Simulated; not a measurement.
A geometry from early in the relaxation of a constructed model of the (111)A surface of zinc-blende InP, In-terminated, 2x2 Mg adatom at T4 (bottom of the slab: 3 H on 4 bottom sites).

Host crystal: zinc-blende InP, with a band gap (PBE, scalar-relativistic without spin-orbit coupling).

```
CELL_PARAMETERS angstrom
      8.42871     0.00000     0.00000
     -4.21436     7.29948     0.00000
      0.00000     0.00000    30.50000
ATOMIC_POSITIONS crystal
  P  0.00000 0.00000 0.31208
  P  0.50000 0.00000 0.31208
  P  0.00000 0.50000 0.31208
  P  0.50000 0.50000 0.31208
  In 0.33333 0.16667 0.34029
  In 0.83333 0.16667 0.34029
  In 0.33333 0.66667 0.34029
  In 0.83333 0.66667 0.34029
  P  0.33333 0.16667 0.42490
  P  0.83333 0.16667 0.42490
  P  0.33333 0.66667 0.42490
  P  0.83333 0.66667 0.42490
  In 0.16667 0.33333 0.45311
  In 0.66667 0.33333 0.45311
  In 0.16667 0.83333 0.45311
  In 0.66667 0.83333 0.45311
  P  0.16667 0.33333 0.53772
  P  0.66667 0.33333 0.53772
  P  0.16667 0.83333 0.53772
  P  0.66667 0.83333 0.53772
  In 0.00000 0.00000 0.56593
  In 0.50000 0.00000 0.56593
  In 0.00000 0.50000 0.56593
  In 0.50000 0.50000 0.56593
  P  0.00000 0.00000 0.65054
  P  0.50000 0.00000 0.65054
  P  0.00000 0.50000 0.65054
  P  0.50000 0.50000 0.65054
  In 0.33333 0.16667 0.67875
  In 0.83333 0.16667 0.67875
  In 0.33333 0.66667 0.67875
  In 0.83333 0.66667 0.67875
  H  0.00000 0.00000 0.26487
  H  0.50000 0.00000 0.26487
  H  0.00000 0.50000 0.26487
  Mg 0.50000 0.00000 0.73513
```

Slab: 36 atoms, 14.3 Å thick at the start with caps and adatoms; k 3x3x1, smearing 0.025 eV, dipole-corrected; one frame; held to the start's symmetry, so lower structures may exist; spin-polarised, no spin-orbit, no U.

### Question
Which of the free atoms feel forces over three tenths of the largest in PBE, and what are they? Held atoms (counted from 1): 9, 10, 11, 12, 13, 14, 15, 16.

### Answer


```
atom  Fx (eV/Å)     Fy     Fz
----  ---------  -----  -----
P26        0.02   0.01  -1.76
In5        0.00   1.01  -0.19
In7        0.88  -0.51  -0.19
In8       -0.87  -0.50  -0.17
In29      -0.19   0.12   0.53
In31       0.00  -0.22   0.53
In30       0.20   0.12   0.49
```
